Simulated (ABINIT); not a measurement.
## ABINIT run on VSb2 (I4/mcm, 6 atoms in the cell): self-consistent single point

Computed with PBEsol, norm-conserving pseudopotentials (PseudoDojo nc-sr-04 PBEsol standard) (plane waves; ABINIT 10.0.3).

The input file:

```
# VSb2, PseudoDojo nc-sr-04 PBEsol standard
pp_dirpath "./"
pseudos "V.upf, Sb.upf"
acell 10.3740282366 10.3740282366 10.3740282366
rprim
        -0.6045476813    0.6045476813    0.5186947098
         0.6045476813   -0.6045476813    0.5186947098
         0.6045476813    0.6045476813   -0.5186947098
natom 6
ntypat 2
znucl 23 51
typat 1 1 2 2 2 2
xred
         0.2500000000    0.2500000000    0.0000000000
         0.7500000000    0.7500000000    0.0000000000
         0.6557400000    0.8442600000    0.5000000000
         0.3442600000    0.1557400000    0.5000000000
         0.8442600000    0.3442600000    0.1885200000
         0.1557400000    0.6557400000    0.8114800000
ecut 84 Ry
ixc -116133
nsppol 2
spinat
      0 0 2
      0 0 2
      0 0 0
      0 0 0
      0 0 0
      0 0 0
occopt 6
tsmear 0.00183747
nband 57
kptopt 1
ngkpt 4 4 4
nshiftk 1
shiftk 0 0 0
nstep 60
tolvrs 1.0e-12
prtwf 0
prtden 0
prtvol 1
enunit 2
```

Log, with long lists cut:

```
 Symmetries : space group I4/m c m (#140); Bravais tI (body-center tetrag.)

 -outvars: echo values of preprocessed input variables --------
            acell      1.0374028237E+01  1.0374028237E+01  1.0374028237E+01 Bohr
             ecut      4.20000000E+01 Hartree
           enunit           2
              ixc     -116133
         kptrlatt        4    0    0      0    4    0      0    0    4
          kptrlen      4.14961129E+01
            natom           6
            nband          57
            ngfft          64      64      64
             nkpt          13
           nspden           2
           nsppol           2
            nstep          60
             nsym          16
           ntypat           2
           occopt           6
            rprim     -6.0454768130E-01  6.0454768130E-01  5.1869470980E-01
                       6.0454768130E-01 -6.0454768130E-01  5.1869470980E-01
                       6.0454768130E-01  6.0454768130E-01 -5.1869470980E-01
          spgroup         140
           spinat      0.0000000000E+00  0.0000000000E+00  2.0000000000E+00
                       0.0000000000E+00  0.0000000000E+00  2.0000000000E+00
                       0.0000000000E+00  0.0000000000E+00  0.0000000000E+00
                       0.0000000000E+00  0.0000000000E+00  0.0000000000E+00
                       0.0000000000E+00  0.0000000000E+00  0.0000000000E+00
                       0.0000000000E+00  0.0000000000E+00  0.0000000000E+00
           tolvrs      1.00000000E-12
           tsmear      1.83747000E-03 Hartree
            typat      1  1  2  2  2  2
             xred      2.5000000000E-01  2.5000000000E-01  0.0000000000E+00
                       7.5000000000E-01  7.5000000000E-01  0.0000000000E+00
                       6.5574000000E-01  8.4426000000E-01  5.0000000000E-01
                       3.4426000000E-01  1.5574000000E-01  5.0000000000E-01
                       8.4426000000E-01  3.4426000000E-01  1.8852000000E-01
                       1.5574000000E-01  6.5574000000E-01  8.1148000000E-01
            znucl       23.00000   51.00000

== DATASET  1 ==================================================================

 Real(R)+Recip(G) space primitive vectors, cartesian coordinates (Bohr,Bohr^-1):
 R(1)= -6.2715947  6.2715947  5.3809536  G(1)=  0.0000000  0.0797245  0.0929203
 R(2)=  6.2715947 -6.2715947  5.3809536  G(2)=  0.0797245  0.0000000  0.0929203
 R(3)=  6.2715947  6.2715947 -5.3809536  G(3)=  0.0797245  0.0797245  0.0000000
 Unit cell volume ucvol=  8.4659404E+02 bohr^3
 Angles (23,13,12)=  1.05607399E+02  1.05607399E+02  1.17510528E+02 degrees

 getcut: wavevector=  0.0000  0.0000  0.0000  ngfft=  64  64  64
         ecut(hartree)=     42.000   => boxcut(ratio)=   2.11509

12 -116133 2 -1 1536                          pspcod,pspxc,lmax,lloc,mmax
     nproj     2     2     2     0

12 -116133 3 -1 1426                          pspcod,pspxc,lmax,lloc,mmax
     nproj     2     2     2     2

   2.13422151E+04                                ecore*ucvol(ha*bohr**3)

_setup2: Arith. and geom. avg. npw (full set) are   11010.297   11010.286
--- !BeginCycle
solver: {iscf: 7, nstep: 60, nline: 4, wfoptalg: 0, }
tolerances: {tolvrs: 1.00E-12, }
...

     iter   Etot(hartree)     deltaE(h) residm    vres2    magn
 ETOT  1  -509.58969587809    -5.10E+02 5.47E-01 7.34E+02 1.905
 ETOT  2  -507.73140790483     1.86E+00 1.02E-01 5.28E+04 2.614
 ETOT  3  -509.50828757402    -1.78E+00 1.55E-02 1.90E+04 2.601
 ETOT  4  -510.48948568925    -9.81E-01 1.14E-02 4.29E+02 2.060
 ETOT  5  -510.51188563152    -2.24E-02 8.45E-03 2.89E+01 1.938
 ETOT  6  -510.51339120602    -1.51E-03 5.22E-03 7.36E+00 1.907
   [... 29 lines left out ...]
 ETOT 36  -510.51627447587    -4.09E-12 6.58E-06 9.17E-10 0.511
 ETOT 37  -510.51627447588    -1.65E-11 2.17E-06 1.16E-10 0.511
 ETOT 38  -510.51627447586     2.06E-11 5.78E-06 1.27E-11 0.511
 ETOT 39  -510.51627447587    -8.98E-12 1.90E-06 1.58E-12 0.511
 ETOT 40  -510.51627447587    -4.49E-12 5.07E-06 8.42E-14 0.511
 At SCF step   40       vres2   =  8.42E-14 < tolvrs=  1.00E-12 =>converged.

 Cartesian components of stress tensor (hartree/bohr^3)
  sigma(1 1)=  2.08264390E-04  sigma(3 2)=  0.00000000E+00
  sigma(2 2)=  2.08264390E-04  sigma(3 1)=  0.00000000E+00
  sigma(3 3)=  2.61850189E-04  sigma(2 1)=  0.00000000E+00

 Integrated electronic and magnetization densities in atomic spheres:
 Radius=ratsph(iatom), smearing ratsm=  0.0000. Diff(up-dn)=approximate z local magnetic moment.
 Atom    Radius    up_density   dn_density  Total(up+dn)  Diff(up-dn)
    1   2.00000     5.435448     5.210441     10.645889     0.225007
    2   2.00000     5.435448     5.210441     10.645889     0.225007
    3   2.00000     5.605264     5.609934     11.215198    -0.004670
    4   2.00000     5.605264     5.609934     11.215198    -0.004670
    5   2.00000     5.605264     5.609934     11.215198    -0.004670
    6   2.00000     5.605264     5.609934     11.215198    -0.004670
  Sum:             33.291952    32.860619     66.152572     0.431333
 Total magnetization (from the atomic spheres):             0.431333
 Total magnetization (exact up - dn):                       0.510664

 ----iterations are completed or convergence reached----

 reduced coordinates (array xred) for    6 atoms
       0.250000000000      0.250000000000      0.000000000000
       0.750000000000      0.750000000000      0.000000000000
       0.655740000000      0.844260000000      0.500000000000
       0.344260000000      0.155740000000      0.500000000000
       0.844260000000      0.344260000000      0.188520000000
       0.155740000000      0.655740000000      0.811480000000
 cartesian forces (eV/Angstrom) at end:
    1     -0.00000000000000    -0.00000000000000    -0.00000000000000
    2     -0.00000000000000     0.00000000000000    -0.00000000000000
    3     -0.09625554298642     0.09625554298642    -0.00000000000000
    4      0.09625554298642    -0.09625554298642    -0.00000000000000
    5     -0.09625554298642    -0.09625554298642    -0.00000000000000
    6      0.09625554298642     0.09625554298642     0.00000000000000
   [... lines left out ...]
 Fermi (or HOMO) energy (hartree) =   0.23445   Average Vxc (hartree)=  -0.43561
 Fermi (or HOMO) energy (eV) =   6.37978   Average Vxc (eV)= -11.85361
   [... lines left out ...]

 Eigenvalues (   eV  ) for nkpt=  13  k points, SPIN DOWN:
 kpt#   1, nband= 57, wtk=  0.01563, kpt=  0.0000  0.0000  0.0000 (reduced coord)
 -57.71545  -57.68579  -31.88343  -31.64419  -31.64419  -31.61552  -31.61377  -31.61377
 -22.83394  -22.82872  -22.78976  -22.77353  -22.77353  -22.76073  -22.76073  -22.75821
 -22.74256  -22.74026  -22.72656  -22.72640  -22.71958  -22.71958  -22.70832  -22.70505
   [... 5 lines left out ...]
 prteigrs : prtvol=0 or 1, do not print more k-points.

--- !EnergyTerms
comment             : Components of total free energy in Hartree
kinetic             :  2.74379746523205E+02
hartree             :  1.07726599952516E+02
xc                  : -1.12637480985118E+02
Ewald energy        : -3.39983814676017E+02
psp_core            :  2.52095031430671E+01
local_psp           : -2.74724431421164E+02
non_local_psp       : -1.90486399238342E+02
internal            : -5.10516276701853E+02
'-kT*entropy'       :  2.22597827033315E-06
total_energy        : -5.10516274475875E+02
total_energy_eV     : -1.38918543115402E+04
band_energy         : -5.39421885603666E+01
...

-Cartesian components of stress tensor (GPa)         [Pressure= -6.6529E+00 GPa]
- sigma(1 1)=  6.12734886E+00  sigma(3 2)=  0.00000000E+00
- sigma(2 2)=  6.12734886E+00  sigma(3 1)=  0.00000000E+00
- sigma(3 3)=  7.70389725E+00  sigma(2 1)=  0.00000000E+00

 Calculation completed.
```

The run converged in 40 iterations.

The starting cell comes from a database of computed structures (which also holds hypothetical and non-ambient phases and stackings), without a prior relaxation at this level. Its lattice was rescaled by a random factor within 2.5 % of one. The moments shrank to a small part of their start, a low-spin state that need not be the lowest. With a pressure of about -7 GPa the cell is away from its equilibrium volume at this level.

Cost on one core of a shared machine: roughly 60 min.
